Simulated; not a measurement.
Consider MgS in the rock salt structure (space group Fm-3m, No. 225).

```yaml
crystal:
  lattice:
    - [0.00000, 2.61484, 2.61484]
    - [2.61484, 0.00000, 2.61484]
    - [2.61484, 2.61484, 0.00000]
  atoms:
    - { symbol: Mg, position: [0.00000, 0.00000, 0.00000] }
    - { symbol: S, position: [0.50000, 0.50000, 0.50000] }
```

Cartesian axes are those of the cell as printed.

Calculations: PBE (plane waves to 420 eV, PAW, no spin-orbit coupling).

It is then changed as follows: tensor shear ε_xy = +0.57 % (engineering shear γ = 0.0114), atoms relaxed at fixed cell.

Question: Predict the stress tensor and what it implies for the stiffness.

Answer: Stress of the strained cell less that of the base (GPa, compression positive):
```
   0.01   -0.62    0.00
  -0.62    0.01    0.00
   0.00    0.00    0.00
```

Then −Δσ/γ with γ = 2ε = 0.0114 gives relaxed-ion elastic constants: C66 ≈ 54 GPa.

Whether these cells are dynamically stable was not tested.

The program is a code for electronic structure.
